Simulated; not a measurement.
# LiCl: pressure series

The parent structure is LiCl in the rock salt structure (space group Fm-3m, No. 225).

```xyz
2
Lattice="0.0000 2.5752 2.5752 2.5752 0.0000 2.5752 2.5752 2.5752 0.0000" Properties=species:S:1:pos:R:3 pbc="T T T"
Cl     0.0000     0.0000     0.0000
Li     2.5752     2.5752     2.5752
```

Cell and atoms are relaxed at each pressure.

Method: DFT with PBE, PAW potentials and a 420 eV plane-wave cutoff, spin-orbit coupling left out. A gap that lies within a few meV of the smallest direct gap is counted as direct.

Computed cases, in order: pressure −2 GPa; pressure −1 GPa; 0 GPa (base); pressure 1.8 GPa; pressure 4.2 GPa; pressure 9 GPa; pressure 18 GPa; pressure 30 GPa; pressure 45 GPa; pressure 60 GPa.

**Question.** Between which two neighbouring cases does the gap turn between direct and indirect?

**Answer.** Between pressure 1.8 GPa (6.55 eV, direct at Γ) and pressure 4.2 GPa (6.83 eV, indirect, Γ → L). The whole series: pressure −2 GPa: 5.86 eV, direct at Γ; pressure −1 GPa: 6.07 eV, direct at Γ; 0 GPa (base): 6.26 eV, direct at Γ; pressure 1.8 GPa: 6.55 eV, direct at Γ; pressure 4.2 GPa: 6.83 eV, indirect, Γ → L; pressure 9 GPa: 6.89 eV, indirect, K–Γ (78 % along) → L; pressure 18 GPa: 6.96 eV, indirect, K–Γ (79 % along) → L; pressure 30 GPa: 7.00 eV, indirect, K–Γ (80 % along) → L; pressure 45 GPa: 6.78 eV, indirect, a point along ⟨110⟩, about 0.4 Å⁻¹ from Γ → X; pressure 60 GPa: 6.42 eV, indirect, K–Γ (76 % along) → X.

The top of the valence band is very flat near Γ: at −1 and 0 GPa its maximum already lies slightly off Γ, on the line to K, but only 3 meV above the level at Γ, so these gaps count as direct.

Load acts through the strain it causes; cell and atoms are relaxed under it. No phonon test of stability was made. No other phases were tried under pressure.
